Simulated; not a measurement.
Consider CdSe in the zinc blende structure (space group F-43m, No. 216).

```yaml
crystal:
  lattice:
    - [0.00000, 3.09821, 3.09821]
    - [3.09821, 0.00000, 3.09821]
    - [3.09821, 3.09821, 0.00000]
  atoms:
    - { symbol: Cd, position: [0.00000, 0.00000, 0.00000] }
    - { symbol: Se, position: [0.25000, 0.25000, 0.25000] }
```

Cartesian axes are those of the cell as printed.

All numbers come from PBE/PAW, no SOC.

The change: compressive biaxial strain of 1.67 % in the plane normal to [111], as in epitaxy on a mismatched substrate; the out-of-plane cell vector and the atoms relax.

Task: How does this affect the out-of-plane strain?

Result: The out-of-plane strain amounts to +1.39 %.

Stability against distortions was not tested.
